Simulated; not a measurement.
## SrS (rock salt type) under epitaxial strain on (001)

In-plane vectors held, the normal and the atoms relaxed at PBE; strains carry about 0.1 % of mesh error. Materials are held in the type named, stable or not.

Computed with PBE (plane waves to 420 eV, PAW). Spin–orbit coupling is left out; PBE gaps are too small against experiment.

```tsv
in-plane lattice of	strain a1 (%)	strain a2 (%)	strain along the normal (%)	PBE gap (eV)	HSE06 gap (eV)	HSE06+SOC gap (eV)
YAs	-3.82	-3.82	+1.43	…	–	–
SrS -3 %	-3.00	-3.00	+1.11	2.38	–	–
PbS -2 %	-2.77	-2.77	+1.03	2.39	–	–
CaSe	-1.64	-1.64	+0.60	2.44	–	–
SrS -1 %	-1.00	-1.00	+0.36	2.47	–	–
PbS	-0.78	-0.78	+0.28	2.48	–	–
SrS +1 %	+1.00	+1.00	-0.35	2.53	–	–
PbSe	+2.67	+2.67	…	2.54	–	–
```

**Question.** Fill in the missing entries.

**Answer.** 
- PbSe, strain along the normal (%): -0.91
- YAs, PBE gap (eV): 2.33
